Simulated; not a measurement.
Antifluorite Na2Te: cohesive energy by level of theory

No measured value is used here.

| level (code) | value (eV/atom) | cell (Å³/atom) |
|---|---|---|
| LDA | [?] | 29.98 |
| PBE | [?] | 32.84 |
| PBEsol | 2.61 | 31.72 |
| r²SCAN | 2.60 | 32.13 |
| HSE06 | 2.49 | 32.25 |
| PBE0 | 2.49 | 32.24 |

Task: What belongs in the gaps?

Result: 
- LDA, value (eV/atom): 2.85
- PBE, value (eV/atom): 2.47

Density-functional levels without +SOC have no spin–orbit coupling, which shifts binding energies of heavy elements. Each level is taken at its own relaxed cell. Cutoffs and k meshes differ between the levels. The program's density-functional and Hartree–Fock values are scalar-relativistic unless marked +SOC, with PAW data made under PBE.
